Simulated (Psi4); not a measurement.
Psi4 1.11, WB97X/def2-svp: Al(All)(Cl)(NMe2) (C=C[CH2][Al]([Cl])[N](C)C), 19 atoms. The geometry is a generated start, not checked to be a minimum at this level.

```
Item                                 Result
--------------------------  ---------------
task                                 energy
method                                wb97x
basis                              def2-svp
memory                                 3 GB
maxiter                                 100
keys of the molecule block      symmetry c1
scf_type                       df (default)
e_convergence               1e-06 (default)
d_convergence               1e-06 (default)
dft_radial_points              75 (default)
dft_spherical_points          302 (default)
basis functions                         175
grid points                          402172
```

```xyz
19

Al     1.1385    -0.2022     0.9405
C      1.1574    -1.7178    -0.3933
C     -0.1522    -2.1041    -0.9777
C     -0.5277    -1.8619    -2.2239
H      1.5869    -2.5670     0.1584
H      1.8642    -1.4742    -1.1972
H     -0.8294    -2.6193    -0.3079
H      0.1161    -1.3456    -2.9179
H     -1.4921    -2.1588    -2.5984
Cl     2.5182    -0.2469     2.4320
N     -0.0377     1.1551     0.8447
C     -0.9405     1.3560    -0.2766
C     -0.1900     2.1891     1.8555
H     -1.9822     1.3734     0.0565
H     -0.7309     2.3034    -0.7820
H     -0.8124     0.5423    -0.9854
H      0.0120     3.1831     1.4394
H     -1.2081     2.1928     2.2624
H      0.5100     2.0025     2.6708
```

With the defaults (diis = true, scf_initial_accelerator = adiis, damping_percentage = 0, guess = auto, which took SAD, level_shift = 0, level_shift_cutoff = 0.01, soscf = false, soscf_start_convergence = 0.01, diis_max_vecs = 10) it converges in 9 SCF iterations. One run each on 2 threads, with these changes:
- guess = core
- diis_max_vecs = 20
- damping_percentage = 20
- diis = false, scf_initial_accelerator = none, damping_percentage = 60
- soscf = true, soscf_start_convergence = 0.1
- diis_max_vecs = 6
- guess = sapgau
- soscf = true
- level_shift = 0.1, level_shift_cutoff = 0.001

Q: Name the settings that don't reach the solution of the defaults.

A: No convergence: diis = false, scf_initial_accelerator = none, damping_percentage = 60 (the run ends without SCF convergence in 100 iterations). The rest reach the solution of the defaults.

```json
[
 {"setting": "soscf = true, soscf_start_convergence = 0.1", "SCF iterations": "6", "JK calls": "22", "end": "same solution"},
 {"setting": "soscf = true", "SCF iterations": "6", "JK calls": "22", "end": "same solution"},
 {"setting": "the defaults", "SCF iterations": "9", "JK calls": "10", "end": "same solution"},
 {"setting": "level_shift = 0.1, level_shift_cutoff = 0.001", "SCF iterations": "9", "JK calls": "10", "end": "same solution"},
 {"setting": "diis_max_vecs = 6", "SCF iterations": "9", "JK calls": "10", "end": "same solution"},
 {"setting": "diis_max_vecs = 20", "SCF iterations": "9", "JK calls": "10", "end": "same solution"},
 {"setting": "guess = sapgau", "SCF iterations": "10", "JK calls": "10", "end": "same solution"},
 {"setting": "guess = core", "SCF iterations": "16", "JK calls": "16", "end": "same solution"},
 {"setting": "damping_percentage = 20", "SCF iterations": "18", "JK calls": "19", "end": "same solution"},
 {"setting": "diis = false, scf_initial_accelerator = none, damping_percentage = 60", "SCF iterations": "100", "JK calls": "101", "end": "no convergence"}
]
```

An SOSCF iteration holds several JK calls; a Hückel guess adds calls on atoms.
